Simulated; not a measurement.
## wurtzite GaAs (P6_3mc) under uniaxial stress along c

Cell and atoms are relaxed with PBEsol to each stress (compression positive); bands and masses by r2SCAN with spin-orbit coupling, rigid bands (plane waves, PAW). Strains are changes of length against the unloaded cell.

```
CELL_PARAMETERS angstrom
      3.98829     0.00000     0.00000
     -1.99414     3.45396     0.00000
      0.00000     0.00000     6.57423
ATOMIC_POSITIONS crystal
  Ga 0.33333 0.66667 0.00053
  Ga 0.66667 0.33333 0.50053
  As 0.33333 0.66667 0.37447
  As 0.66667 0.33333 0.87447
```

```tsv
stress (GPa)	strain c (%)	strain basal x (%)	gap (eV)	mₑ* c	mₑ* basal x	mₕ* c	mₕ* basal x
-4.80	3.61	-0.52	0.481	0.044	0.053	1.02	0.21
-2.40	1.73	-0.27	0.708	0.050	0.062	0.96	0.25
-1.20	0.85	-0.13	0.808	0.053	0.065	0.92	0.28
0	0	0	0.902	0.072	0.074	0.87	0.32
1.20	-0.82	0.14	0.906	0.95	0.108	0.77	0.39
2.40	-1.62	0.28	0.830	1.03	0.107	0.60	0.51
4.80	-3.18	0.58	0.598	0.99	0.104	0.22	0.66
```

c is the direction of the load; basal y strains as basal x. Masses are conductivity masses at 300 K in electron masses.

### Question
From the two loads next to zero, find the Young modulus and the ratio of transverse to axial strain.

### Answer
Between -1.20 and 1.20 GPa the strain along c changes by -1.67 % and that along basal x by 0.27 %. The modulus is 2.40/0.0167 = 144 GPa and the ratio of the strains -0.16, a Poisson ratio of 0.16 (PBEsol, atoms relaxed).

### Question
Is the response still linear at the largest tension?

### Answer
The modulus predicts 3.34 % at -4.80 GPa; the table has 3.61 %, so the crystal is softer there.

### Question
How fast does the gap move on either side of zero load?

### Answer
Under tension, (0.808 − 0.902) eV over -1.20 GPa = 78 meV/GPa, or about -11 eV per unit strain; under compression, (0.830 − 0.902) eV over 2.40 GPa = -30 meV/GPa, or about 4.4 eV per unit strain. The latter is a mean across a maximum of the gap, not the slope at zero load: at 1.20 GPa the gap is still 0.906 eV. The two mean slopes part by 108 meV/GPa; gaps are resolved to about 0.01 eV, which allows 12 meV/GPa, so they differ, even in sign: the gap has a turning point under light compression.

### Question
Take the carrier density and the relaxation time as fixed, so that ρ ∝ m*. What gauge factor (Δρ/ρ)/ε follows for current along c at the loads next to zero?

### Answer
electrons at -1.20 GPa: (0.053/0.072 − 1)/0.0085 ≈ -31; electrons at 1.20 GPa: (0.95/0.072 − 1)/-0.0082 ≈ -1500; holes at 1.20 GPa: (0.77/0.87 − 1)/-0.0082 ≈ 14. These are means over a finite load; the small-strain gauge factor differs, most where the load has already emptied the upper valleys or bands. Holes at -1.20 GPa, whose mass moves least, aren't listed. The change of shape, which adds a term of order 1 to 2, and that of the scattering between valleys or bands are left out.

Masses are those of dilute carriers in rigid bands with one relaxation time, without polarons. Third decimals of gaps are kept for the arithmetic. Every relaxation keeps the wurtzite phase (space group P6_3mc under this load), so a transition, a distortion that breaks the symmetry or fracture can't show.

GaAs (P6_3mc) is not the form stable at room temperature and pressure; it is a metastable, high-pressure, high- or low-temperature or hypothetical form.
